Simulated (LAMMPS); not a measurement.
Atomistic model of a symmetric tilt boundary about [001] in Cu (fcc), boundary plane (15 2 0) of one grain on (15 -2 0) of the other.

All values are model results, not measurements: classical force field (static), pair style eam/alloy, file CuNi.eam.alloy; code LAMMPS.

```json
{
 "boundary energy (lowest found)": "0.769 J/m²",
 "excess_volume": "0.20 Å",
 "Σ": "229",
 "rotation_about_the_axis": "15.19 °",
 "disorientation (full cubic symmetry)": "15.19 °",
 "largest_excess_energy_of_an_atom": "0.31 eV",
 "lattice constant at 0 K": "3.615 Å",
 "cost": "about 3 core-minutes (a rough figure)"
}
```

Potential: file CuNi.eam.alloy of the LAMMPS distribution; its header cites Onat and Durukanoglu, J Phys Cond Matt, 26, 035404 (2014).
